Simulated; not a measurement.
**How the chemistry of the join moves the hole barrier: hcp Ru (0 0 1) on silicon (0 0 1)**

Periodic stacks without vacuum, hcp Ru (0 0 1) on silicon (0 0 1); both interfaces of a cell carry the change, in one in-plane cell and from one registry, and each cell is one relaxation from one start. Barriers are from the Fermi level to the substrate's bulk edges by the potential line-up, at PBE, whose gaps run too small. 1 further cells gave no line-up that passed the checks and are left out.

Plane-wave PAW runs of the program, PBE at 420 eV, without spin–orbit coupling or a Hubbard term. The relaxations are without spin polarisation. The cells are models built for this series, cut from the relaxed bulk crystals, not measured interface structures. The Ru film is strained in plane by up to a few per cent to fit the silicon cell, which can itself move the barriers. A relaxation keeps the symmetry of its start, so reconstructions that lower it weren't open to the cells that start above P1.

```json
[
 {"interface": "as cut", "hole barrier (eV)": "0.14", "electron barrier (eV)": "0.47", "shift of the hole barrier (eV)": "0", "Pauling electronegativity of the guest": "–"},
 {"interface": "B on 5 of 5 substrate sites at each interface", "hole barrier (eV)": "0.05", "electron barrier (eV)": "0.56", "shift of the hole barrier (eV)": "-0.09", "Pauling electronegativity of the guest": "2.04"},
 {"interface": "Ga on 2 of 5 substrate sites at each interface", "hole barrier (eV)": "0.13", "electron barrier (eV)": "0.48", "shift of the hole barrier (eV)": "-0.01", "Pauling electronegativity of the guest": "1.81"},
 {"interface": "2 Se added to 5 surface sites at each interface", "hole barrier (eV)": "0.16", "electron barrier (eV)": "0.45", "shift of the hole barrier (eV)": "+0.02", "Pauling electronegativity of the guest": "2.55"},
 {"interface": "2 S added to 5 surface sites at each interface", "hole barrier (eV)": "0.19", "electron barrier (eV)": "0.42", "shift of the hole barrier (eV)": "+0.05", "Pauling electronegativity of the guest": "2.58"},
 {"interface": "B on 2 of 5 substrate sites at each interface", "hole barrier (eV)": "0.23", "electron barrier (eV)": "0.37", "shift of the hole barrier (eV)": "+0.09", "Pauling electronegativity of the guest": "2.04"},
 {"interface": "P on 2 of 5 substrate sites at each interface", "hole barrier (eV)": "0.25", "electron barrier (eV)": "0.36", "shift of the hole barrier (eV)": "+0.11", "Pauling electronegativity of the guest": "2.19"},
 {"interface": "Al on 2 of 5 substrate sites at each interface", "hole barrier (eV)": "0.26", "electron barrier (eV)": "0.34", "shift of the hole barrier (eV)": "+0.12", "Pauling electronegativity of the guest": "1.61"},
 {"interface": "As on 2 of 5 substrate sites at each interface", "hole barrier (eV)": "0.30", "electron barrier (eV)": "0.31", "shift of the hole barrier (eV)": "+0.16", "Pauling electronegativity of the guest": "2.18"},
 {"interface": "Sb on 2 of 5 substrate sites at each interface", "hole barrier (eV)": "0.30", "electron barrier (eV)": "0.31", "shift of the hole barrier (eV)": "+0.16", "Pauling electronegativity of the guest": "2.05"},
 {"interface": "P on 5 of 5 substrate sites at each interface", "hole barrier (eV)": "0.38", "electron barrier (eV)": "0.23", "shift of the hole barrier (eV)": "+0.24", "Pauling electronegativity of the guest": "2.19"}
]
```

Shifts are against the cell as cut, whose hole barrier is 0.14 eV. They span -0.09 to +0.24 eV: 0 changes lower it by 0.1 eV or more, 5 raise it as much, and 5 leave it within 0.1 eV.

Guests on 2 of 5 substrate sites at each interface: A least-squares line of the shift against the guest's electronegativity has the slope +0.11 eV per unit and gives 16 % of the variance over these 6 cells, so this descriptor alone doesn't order them.
